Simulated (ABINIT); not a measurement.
A self-consistent single point of SrAlGeH (P3m1, 4 atoms in the cell) with ABINIT.

Method: PBEsol, spin-orbit coupling, PAW (JTH v2.0 PBE PAW, files made for PBE) (plane waves; ABINIT 10.0.3).

```
CELL_PARAMETERS angstrom
      4.26579     0.00000     0.00000
     -2.13289     3.69428     0.00000
      0.00000     0.00000     4.96727
ATOMIC_POSITIONS crystal
  Sr 0.33333 0.66667 0.00460
  Al 0.00000 0.00000 0.45805
  Ge 0.66667 0.33333 0.56130
  H  0.00000 0.00000 0.10525
```

Reference input (self-consistent single point, DFT, PBEsol, plane waves, PAW (JTH v2.0 PBE PAW, files made for PBE)): pseudos = [Sr.GGA_PBE-JTH.xml, Al.GGA_PBE-JTH.xml, Ge.GGA_PBE-JTH.xml, H.GGA_PBE-JTH.xml]; ecut = 60 Ry; pawecutdg = 120 Ry; pawxcdev = 0; ixc = -116133; occopt = 3; tsmear = 0.00036749 Ha; ngkpt = 5 5 4; nshiftk = 1; shiftk = 0 0 0; potentials = JTH v2.0 PBE PAW; nband = 19. This run's input differs from it in these lines:

```diff
@@ -21,6 +21,8 @@
 ixc -116133
+nspinor 2
+nspden 1
 occopt 3
 tsmear 0.00036749
-nband 19
-kptopt 1
+nband 44
+kptopt 4
 ngkpt 5 5 4
```

Output (repeated stretches shortened):

```
--- !BeginCycle
solver: {iscf: 17, nstep: 100, nline: 4, wfoptalg: 10, }
tolerances: {tolvrs: 1.00E-12, }
...

     iter   Etot(hartree)      deltaE(h)  residm     nres2
 ETOT  1  -128.36251989095    -1.284E+02 5.041E+00 1.711E+01
 ETOT  2  -129.35601523719    -9.935E-01 7.640E-02 6.715E+00
 ETOT  3  -129.34808324112     7.932E-03 7.760E-02 1.954E+00
 ETOT  4  -129.34498914741     3.094E-03 3.820E-02 3.518E-02
 ETOT  5  -129.34499134452    -2.197E-06 2.814E-02 1.175E-02
   [... 6 lines left out ...]
 ETOT 12  -129.34496709410     6.537E-12 7.849E-04 1.748E-10
 ETOT 13  -129.34496709410     1.165E-12 6.879E-04 2.467E-11
 ETOT 14  -129.34496709409     8.242E-13 5.325E-04 2.288E-12
 ETOT 15  -129.34496709409     1.307E-12 3.748E-04 3.678E-13
 At SCF step   15       nres2   =  3.68E-13 < tolvrs=  1.00E-12 =>converged.

 Cartesian components of stress tensor (hartree/bohr^3)
  sigma(1 1)=  6.30182101E-05  sigma(3 2)=  0.00000000E+00
  sigma(2 2)=  6.30182104E-05  sigma(3 1)=  0.00000000E+00
  sigma(3 3)=  6.83158949E-05  sigma(2 1)=  1.10741293E-13

 ----iterations are completed or convergence reached----

 reduced coordinates (array xred) for    4 atoms
       0.333333333300      0.666666666700      0.004600000000
      -0.000000000033      0.000000000033      0.458050000000
       0.666666666633      0.333333333367      0.561300000000
      -0.000000000033      0.000000000033      0.105250000000
 cartesian forces (eV/Angstrom) at end:
    1     -0.00000000000000    -0.00000000000000    -0.05935911026953
   [... lines left out ...]
 Fermi (or HOMO) energy (hartree) =   0.22744   Average Vxc (hartree)=  -0.34564
   [... lines left out ...]
'-kT*entropy'       : -5.90625347970893E-16
total_energy        : -1.29344967013058E+02
total_energy_eV     : -3.51965554775136E+03
...

-Cartesian components of stress tensor (GPa)         [Pressure= -1.9060E+00 GPa]
- sigma(1 1)=  1.85405944E+00  sigma(3 2)=  0.00000000E+00
- sigma(2 2)=  1.85405945E+00  sigma(3 1)=  0.00000000E+00
- sigma(3 3)=  2.00992268E+00  sigma(2 1)=  3.25812077E-09

 Calculation completed.
```

The run converged in 15 iterations. Against the reference run the pressure hardly changes (-1.90 to -1.91 GPa), the largest force stays at 0.094 eV/Å and the gap on the mesh goes from 0.715 to 0.696 eV.

The starting cell comes from a database of computed structures (which also holds hypothetical and non-ambient phases and stackings), without a prior relaxation at this level. The potentials were made for another functional than the one used.

Cost on one core of a shared machine: roughly 9 min.
